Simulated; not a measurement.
An input (PBE, no SOC):

Input:
```yaml
crystal:
  lattice:
    - [3.1112507061, 0, 0]
    - [0, 3.1112507061, 0]
    - [1.5556253531, -1.5556253531, 1.609824722]
  atoms:
    - { symbol: W, position: [0, 0, 0] }
basis: { ecutwfc: 420, ecutrho_ratio: 4, xc_grid: 2, fft_grid_basis: typed }
kpoints: { mp_grid: { grid: [20, 20, 20] } }
hamiltonian:
  xc: pbe
  dispersion: none
  pseudopotentials: { kind: paw }
scf: { occupations: { method: fermi_dirac, width: 0.05 } }
relax: { f_tol: 0.005, max_steps: 50, cell: { stress_tol: 0.01, fix: [a, b, gamma] } }
output: { forces: true, stress: true }
checkpoint: { write: state.ck, write_every: 1000 }
```

Which symmetry and how many k-points will the program report, and about how many plane waves at Γ?

Space group I4/mmm (ITA 139) with 16 operations, k-points 641 of 8000, and 321 plane waves at Γ.

And the final pressure?

9.26 GPa (compression positive).

The cells carry an imposed strain or load. Stability against distortions was not tested. The final runs are not spin-polarised. The cell was made from W in the bcc (W type) structure (space group Im-3m, No. 229) by this change: biaxial strain −2.27 %, plane normal [001], relaxed out of plane.
